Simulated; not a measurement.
(CsGeBr3)1/(CsCaBr3)1 cubic perovskite (001) superlattice on CsCaBr3 (CsGeBr3 and CsCaBr3 held in this type, which need not be the stable form; untilted and non-polar, as the cell's symmetry holds it, where a distortion can lie lower)

A (001) superlattice of 1 unit cells of CsGeBr3 and 1 of CsCaBr3 (both in the cubic perovskite type), in-plane lattice that of CsCaBr3; the cell holds Cs2Br6Ge1Ca1 (CsGeBr3 and CsCaBr3 held in this type, which need not be the stable form; untilted and non-polar, as the cell's symmetry holds it, where a distortion can lie lower).

The numbers are results of PBE (plane waves to 420 eV, PAW), not measurements. Spin–orbit coupling is left out; PBE gaps are too small against experiment. Its k-point mesh 4×4×2, Fermi–Dirac width 0.01 eV.

```
Property                                                                                    Value
--------------------------------------------------------------------------  ---------------------
period                                                                                    11.35 Å
in-plane lattice vector                                                                   5.770 Å
strain of bulk CsGeBr3 held on this lattice, in plane and along the normal  +2.86 %, then -1.21 %
PBE gap of the superlattice over the mesh and listed points off it                        1.61 eV
```

```xyz
10
Lattice="5.7700 0.0000 0.0000 0.0000 5.7700 0.0000 0.0000 0.0000 11.3505" Properties=species:S:1:pos:R:3 pbc="T T T"
Cs     0.0000     0.0000     0.0013
Br     2.8850     2.8850    -0.0147
Ge     2.8850     2.8850     2.7647
Br     2.8850     0.0000     2.7647
Br     0.0000     2.8850     2.7647
Cs     0.0000     0.0000     5.5282
Br     2.8850     2.8850     5.5441
Ca     2.8850     2.8850     8.4400
Br     2.8850     0.0000     8.4400
Br     0.0000     2.8850     8.4400
```
